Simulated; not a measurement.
## A self-consistent single point of the (001) slab of MnF2 (cut from a parent of space group no. 136; 18 atoms in the cell) with the program

Level of theory: PBE, PAW files (plane waves).

This input was run:

Input:
```yaml
crystal:
  lattice:
    - [4.92179100, 0.00000000, 0.00000000]
    - [0.00000000, 4.92179100, 0.00000000]
    - [0.00000000, 0.00000000, 24.27610000]
  atoms:
    - { symbol: Mn, position_ang: [2.46089550, 2.46089550, 7.99999455], spin: 4.0 }
    - { symbol: Mn, position_ang: [0.00000000, 0.00000000, 9.65521187], spin: 4.0 }
    - { symbol: Mn, position_ang: [2.46089550, 2.46089550, 11.31040492], spin: 4.0 }
    - { symbol: Mn, position_ang: [0.00000000, 0.00000000, 12.96559797], spin: 4.0 }
    - { symbol: Mn, position_ang: [2.46089550, 2.46089550, 14.62079102], spin: 4.0 }
    - { symbol: Mn, position_ang: [0.00000000, 0.00000000, 16.27610545], spin: 4.0 }
    - { symbol: F, position_ang: [3.42148145, 3.42148145, 9.65521187] }
    - { symbol: F, position_ang: [1.50030955, 1.50030955, 9.65521187] }
    - { symbol: F, position_ang: [3.96120505, 0.96058595, 7.99999455] }
    - { symbol: F, position_ang: [0.96058595, 3.96120505, 7.99999455] }
    - { symbol: F, position_ang: [3.42148145, 3.42148145, 12.96559797] }
    - { symbol: F, position_ang: [1.50030955, 1.50030955, 12.96559797] }
    - { symbol: F, position_ang: [3.96120505, 0.96058595, 11.31040492] }
    - { symbol: F, position_ang: [0.96058595, 3.96120505, 11.31040492] }
    - { symbol: F, position_ang: [3.42148145, 3.42148145, 16.27610545] }
    - { symbol: F, position_ang: [1.50030955, 1.50030955, 16.27610545] }
    - { symbol: F, position_ang: [3.96120505, 0.96058595, 14.62079102] }
    - { symbol: F, position_ang: [0.96058595, 3.96120505, 14.62079102] }
basis:
  ecutwfc: 420.0 eV
kpoints:
  mp_grid: { grid: [4, 4, 1] }
hamiltonian:
  xc: pbe
  pseudopotentials: { paw: { folder: ./paw }, kind: paw }
magnetization:
  spin_polarized: true
efield:
  axis: 3
  dipole_correction: true
scf:
  occupations: { method: cold, width: 0.05 eV }
output:
  forces: true
  eigenvalues: true
```

Output (repeated stretches shortened):

```
WARN dft: RAYON_NUM_THREADS=1 ignored (pool sized by the plan → 1); use --threads N
Pseudopotentials: kind: paw
Pseudopotential: Mn, paw, valence charge 15
Pseudopotential: F, paw, valence charge 7
Crystal: 18 atoms, lattice volume = 588.065 Å³
Basis set: ecut = 420 eV, 11525 PW (Γ), exchange–correlation on 72×72×360 points (8 copies of the dense FFT grid, shifted against one another)
Bands: 119, of which v1, the nominal top of the filled ones, is band 87 counted from 1 (86 counted from 0)
Symmetry: 4 space group operations
k-points: 7 of 16
Initial density: superposition of atomic densities (neutral atoms: chi_scale 0, normalization atom)
Starting moments: Σ|m| = 24 μB on 6 of 18 sites
Initial wavefunctions: pseudopotential atomic-orbital guess
Eigensolver: davidson
Functional: x = pbe(κ = 0.804, μ = 0.2195149727645171), c = pbe(β = 0.06672455060314922)
SCF iter   1: F=—  HF=-33106.578685 eV  |F-HF|=—  |Δ(HF+E_count)|=         —  Δρ=6.40e-2 (↑6.40e-2 ↓4.74e-2)  dr2=2.91e1  dr2_m=9.81e0  M=30.000 μB ∫|m|=30.001 μB  β_m=1.00  ethr=3.10e-3  p=-0.000 e·Å  D=-5.57e-11 V/Å  ΔV_dip=0.00 eV  [...]
Mixer restart at iter 1: flushing history
all-band conjugate gradients solve this SCF's bands
efield: sawtooth ramp at fractional position 0.9500 (placed from the atoms, in the widest stretch of the axis that holds none …
preconditioner: auto → Resta (q_TF=auto, 2.227 Å⁻¹)
spin=Collinear: Resta preconditioning applied to the charge; magnetization (m = ρ↑ − ρ↓) channel mixes plain (no charge-response kernel on spin).
   [... lines left out ...]
SCF iter  12: F=—  HF=-33099.605876 eV  |F-HF|=—  |Δ(HF+E_count)|=   7.59e-6  S|Δr|=    0.00e0  Δρ=1.23e-5 (↑1.23e-5 ↓1.23e-5)  dr2=2.33e-6  dr2_m=7.42e-9  M=30.000 μB ∫|m|=30.015 μB  β_m=1.20  ethr=5.49e-9  p=0.000 e·Å  D=2.24e-6 V/Å  ΔV_dip=-0.00 [...]
SCF iter  13: F=—  HF=-33099.605879 eV  |F-HF|=—  |Δ(HF+E_count)|=   3.20e-6  S|Δr|=    0.00e0  Δρ=3.61e-6 (↑3.61e-6 ↓3.53e-6)  dr2=3.91e-7  dr2_m=4.29e-9  M=30.000 μB ∫|m|=30.015 μB  β_m=1.20  ethr=1.34e-9  p=0.000 e·Å  D=2.09e-6 V/Å  ΔV_dip=-0.00 [...]
SCF iter  14: F=—  HF=-33099.605880 eV  |F-HF|=—  |Δ(HF+E_count)|=   4.59e-7  S|Δr|=    0.00e0  Δρ=2.11e-6 (↑2.11e-6 ↓1.98e-6)  dr2=1.35e-7  dr2_m=7.50e-10  M=30.000 μB ∫|m|=30.015 μB  β_m=1.20  ethr=5.75e-11  p=0.000 e·Å  D=2.04e-6 V/Å  [...]
SCF iter  15: F=-33099.605880 eV  HF=-33099.605880 eV  |F-HF|=3.66e-9  |Δ(HF+E_count)|=   6.80e-8  S|Δr|=    0.00e0  Δρ=8.75e-7 (↑7.53e-7 ↓8.75e-7)  dr2=1.68e-8  dr2_m=5.88e-10  M=30.000 μB ∫|m|=30.015 μB  ethr=5.75e-11  p=0.000 e·Å  D=1.82e-6 V/Å  [...]
SCF 1 converged in 15 iterations: F = -33099.605880 eV  dr2 = 1.68e-8
WARN: an SCF from antiferromagnetic starting moments (-4.58, 4.64, -4.66, 4.66, -4.64, 4.58, 0.00, 0.00, 0.00, 0.00, 0.00, 0.00, 0.00, 0.00, 0.00, 0.00, 0.00, …
Stability not checked (fill_not_monotonic)
SCF converged after 15 iterations
Magnetization: 30.0000 μB (102.0000 up, 72.0000 down)
Absolute magnetization: 30.0152 μB (∫|ρ↑−ρ↓|, with the PAW one-centre terms)
Spin contamination: 0.0283 ħ² per cell (⟨S²⟩ above its minimum at these occupations)
Per-site moments (μB) at R_I (Å): [(4.146664206489302, 0.8752252217642486), (4.194444590521973, 0.8752252217642486), (4.207460227814858, 0.8752252217642486), (4.207460046395523, 0.8752252217642486), (4.19445366210401, 0.8752252217642486), [...]
Free energy (F): -33099.605880 eV
Harris-Foulkes:  -33099.605880 eV  (|F-HF|=3.66e-9)
Internal energy: -33099.605880 eV  (E = F + TS)
E sigma→0 (E₀):  -33099.605880 eV
Fermi energy:    0.868260 eV
Step filling:    the computed levels leave a gap of 0.8350 eV = 16.7 smearing widths
Dipole field:    D = 0.000001 V/Å  (p = 0.000005 e·Å, saw-weighted, corrected)
Work function:   Φ+ = 3.4889 eV   Φ− = 3.4889 eV
   [... lines left out ...]
Levels:          The Fermi level and band energies are counted from a zero that moves with the ramp; work functions are not
   [... lines left out ...]
  atom  14  F      0.01810715    -0.01810715     0.04398484
  atom  15  F      1.04522347     1.04522347     0.04078179
  atom  16  F     -1.04522347    -1.04522347     0.04078179
  atom  17  F      0.15707871    -0.15707871     0.25553032
  atom  18  F     -0.15707871     0.15707871     0.25553032
  max |Σ_I F_I| component: 4.55e-7 eV/Å
--- Band table (eV; the first three rows and the last of 14) ---
  k-point 0 ↑: bands = ["-82.0430", "-82.0428", "-80.6943", "-80.6940", "-80.5291", "-80.5289", "-50.8577", "-50.8575", "-50.8513", "-50.8511", "-50.6640", "-50.6638", "-49.5025", "-49.5025", "-49.4619", "-49.4611", "-49.4530", "-49.4530", [...]
  k-point 1 ↑: bands = ["-82.0430", "-82.0428", "-80.6942", "-80.6941", "-80.5291", "-80.5289", "-50.8577", "-50.8575", "-50.8513", "-50.8511", "-50.6640", "-50.6638", "-49.5025", "-49.5025", "-49.4619", "-49.4614", "-49.4529", "-49.4529", [...]
  k-point 2 ↑: bands = ["-82.0430", "-82.0428", "-80.6942", "-80.6941", "-80.5291", "-80.5289", "-50.8577", "-50.8575", "-50.8514", "-50.8512", "-50.6640", "-50.6639", "-49.5025", "-49.5025", "-49.4617", "-49.4617", "-49.4529", "-49.4528", [...]
  k-point 6 ↓: bands = ["-77.0387", "-77.0385", "-75.6197", "-75.6197", "-75.4670", "-75.4668", "-45.9470", "-45.9468", "-45.9262", "-45.9260", "-45.7502", "-45.7500", "-44.5344", "-44.5344", "-44.4785", "-44.4785", "-44.4702", "-44.4702", [...]
```

The run converged in 15 iterations.

The starting cell comes from a database of computed structures (which also holds hypothetical and non-ambient phases and stackings), without a prior relaxation at this level. The slab is cut from that crystal, and its faces are unrelaxed. Its lattice was rescaled in the plane by a random factor within 2.5 % of one. The magnetic order is the one reached from the typed start; others were not searched systematically. The program warned that, by what it read of turns of the moments, another magnetic order lies lower. Forces in this geometry exceed 1 eV/Å.

These are the values that this program gave, and no reference: magnetic slabs can end in a higher state.

Cost on one core of a shared machine: roughly 2 min.
